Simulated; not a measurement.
## Response to strain in TlBr

The parent structure is TlBr in the CsCl type structure (space group Pm-3m, No. 221; a = 4.053 Å). Axes: x, y, z lie along the cube axes.

Strains are applied to the cell and any free atomic positions relax; under biaxial strain the out-of-plane vector relaxes too.

Method: PBE, scalar-relativistic without spin-orbit coupling.

Notes on the quantities. energy relative to the base: free energy F; pressure: mean of the normal stresses, compression positive.

| variant | volume per atom | band gap | energy relative to the base | pressure |
|---|---|---|---|---|
| base | 33.29 Å³ | 1.99 eV | 0 meV/atom | -0.01 GPa |
| biaxial strain −2.50 %, plane normal [111], relaxed out of plane | 32.98 Å³ | 1.93 eV | +2.7 meV/atom | ___ |
| biaxial strain −1.25 %, plane normal [111], relaxed out of plane | 33.03 Å³ | 1.97 eV | +0.7 meV/atom | 0.18 GPa |
| biaxial strain −0.83 %, plane normal [111], relaxed out of plane | 33.09 Å³ | 1.98 eV | +0.3 meV/atom | 0.13 GPa |
| biaxial strain −0.42 %, plane normal [111], relaxed out of plane | 33.18 Å³ | 1.99 eV | +0.1 meV/atom | 0.06 GPa |
| biaxial strain +0.42 %, plane normal [111], relaxed out of plane | 33.40 Å³ | 2.00 eV | +0.1 meV/atom | -0.07 GPa |
| biaxial strain +0.83 %, plane normal [111], relaxed out of plane | ___ | 2.01 eV | +0.3 meV/atom | -0.13 GPa |
| biaxial strain +1.25 %, plane normal [111], relaxed out of plane | 33.66 Å³ | 2.01 eV | +0.8 meV/atom | -0.20 GPa |
| biaxial strain +1.67 %, plane normal [111], relaxed out of plane | 33.81 Å³ | 2.02 eV | +1.4 meV/atom | -0.26 GPa |
| biaxial strain +2.08 %, plane normal [111], relaxed out of plane | 33.96 Å³ | 2.02 eV | +2.1 meV/atom | -0.32 GPa |

Fill in the withheld entries from the trend.


- biaxial strain −2.50 %, plane normal [111], relaxed out of plane, pressure: 0.31 GPa
- biaxial strain +0.83 %, plane normal [111], relaxed out of plane, volume per atom: 33.52 Å³

Spin-orbit coupling, missing from the scalar runs, can matter with Tl. No phonon test of stability was made.
